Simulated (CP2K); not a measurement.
Worked example: self-consistent single point of ZnCu₂SnS₄ (I-4, 8 atoms in the cell) in CP2K.

Method: PBE, GPW, DZVP-MOLOPT-SR-GTH basis, GTH-PBE potentials (GTH_POTENTIALS) in CP2K 2026.2.

The change in words: lattice scaled by 0.98. Reference geometry:
```xyz
8
Lattice="6.6482 0.0000 0.0000 2.2171 6.2676 0.0000 -4.4326 -3.1338 3.8379" Properties=species:S:1:pos:R:3 pbc="T T T"
Zn     3.3241     0.0000     1.9189
Cu     0.0000     0.0000     0.0000
Cu     1.1085     3.1338     1.9189
Sn     4.4326     3.1338     0.0000
S      1.1282     0.8301     1.8329
S      0.0139    -2.4456     3.8113
S      5.5915     3.9206     2.0050
S      2.1316     3.9625     0.0266
```

Reference input (self-consistent single point, DFT PBE, GPW, DZVP-MOLOPT-SR-GTH basis, GTH-PBE potentials (GTH_POTENTIALS)): CUTOFF = 600 Ry; REL_CUTOFF = 60 Ry; SMEAR/METHOD = FERMI_DIRAC; ELECTRONIC_TEMPERATURE = 1160.45 K; KPOINTS/SCHEME = MONKHORST-PACK 4 4 4; GAMMA_CENTERED = T; XC_FUNCTIONAL = PBE; Zn/BASIS_SET = DZVP-MOLOPT-SR-GTH-q12; Zn/POTENTIAL = GTH-PBE-q12; Cu/BASIS_SET = DZVP-MOLOPT-SR-GTH-q11; Cu/POTENTIAL = GTH-PBE-q11; Sn/BASIS_SET = DZVP-MOLOPT-SR-GTH-q4. This run's input differs from it in these lines:

```diff
@@ -64,4 +64,4 @@
     &CELL
-      ABC 6.64818200 6.64818274 6.64818168
-      ALPHA_BETA_GAMMA 131.81613101 131.81612976 70.51958242
+      ABC 6.51521800 6.51521813 6.51521768
+      ALPHA_BETA_GAMMA 131.81613097 131.81612653 70.51958560
       PERIODIC XYZ
@@ -69,10 +69,10 @@
     &COORD
-      Zn       3.32409125     0.00000025     1.91894700
+      Zn       3.25760925     0.00000000     1.88056800
       Cu       0.00000000     0.00000000     0.00000000
-      Cu       1.10853375     3.13380575     1.91894700
-      Sn       4.43262450     3.13380550     0.00000000
-      S        1.12819705     0.83014532     1.83290142
-      S        0.01392358    -2.44562132     3.81133577
-      S        5.59148489     3.92057897     2.00499258
-      S        2.13164449     3.96250903     0.02655823
+      Cu       1.08636275     3.07112900     1.88056800
+      Sn       4.34397150     3.07112900     0.00000000
+      S        1.10563298     0.81354207     1.79624333
+      S        0.01364533    -2.39670907     3.73510894
+      S        5.47965455     3.84216665     1.96489267
+      S        2.08901114     3.88325835     0.02602706
     &END COORD
```

Output, abridged:

```
 SCF WAVEFUNCTION OPTIMIZATION

  Step     Update method      Time    Convergence         Total energy    Change
     1 NoMix/Diag. 0.30E+00      -     1.50996578      -201.5705315797 -2.02E+02
     2 Broy./Diag. 0.30E+00      -     0.21957696      -202.7177627461 -1.15E+00
     3 Broy./Diag. 0.30E+00      -     0.02085619      -200.9242741456  1.79E+00
     4 Broy./Diag. 0.30E+00      -     0.09697065      -200.9211971969  3.08E-03
     5 Broy./Diag. 0.30E+00      -     0.03034970      -201.2143618242 -2.93E-01
     6 Broy./Diag. 0.30E+00      -     0.01283750      -201.3422868094 -1.28E-01
   [... 10 lines left out ...]
    17 Broy./Diag. 0.30E+00      -     0.00000823      -201.2308658179 -2.80E-05
    18 Broy./Diag. 0.30E+00      -     0.00000218      -201.2309045717 -3.88E-05
    19 Broy./Diag. 0.30E+00      -     0.00000270      -201.2309101189 -5.55E-06
    20 Broy./Diag. 0.30E+00      -     0.00000070      -201.2309082648  1.85E-06
  *** SCF run converged in    20 steps ***

  Overlap energy of the core charge distribution:               0.00000005275076
  Self energy of the core charge distribution:               -312.63441303254916
  Core Hamiltonian energy:                                     92.81535502322009
  Hartree energy:                                              53.41700911689529
  Exchange-correlation energy:                                -34.82865549942721
  Electronic entropic energy:                                  -0.00020392608513
  Fermi energy:                                                 0.20057066279870

  Total energy:                                              -201.23090826477204
  Total energy (extrapolated to T->0):                       -201.23080630172947

   [... lines left out ...]

 STRESS| Analytical stress tensor [bar]
 STRESS|                        x                   y                   z
 STRESS|      x        8.02929515713E+04  -2.17635034781E+02  -1.44273083519E+01
 STRESS|      y       -2.17635034781E+02   8.04462980624E+04  -1.02254952680E+01
 STRESS|      z       -1.44273083519E+01  -1.02254952680E+01   8.05973580540E+04
 STRESS| 1/3 Trace                                             8.04455358959E+04
```

The run converged in 20 iterations. Against the reference run the free energy rises by 37.8 meV/atom, the pressure goes from 2.59 to 8.04 GPa, the largest force goes from 0.220 to 0.361 eV/Å and the gap on the mesh is 0.41 eV. No gap was recorded for the reference run, which doesn't make it a metal: the broad smearing (1160 K) partly fills levels across a small gap.

The starting cell comes from a database of computed structures (which also holds hypothetical and non-ambient phases and stackings), without a prior relaxation at this level. Its lattice was rescaled by a random factor within 2.5 % of one. For this run, on top of that: lattice scaled by 0.98. Values carry the incompleteness of an atom-centred basis. With a pressure of about 8 GPa the cell is away from its equilibrium volume at this level.

Cost on one core of a shared machine: roughly 4 min.
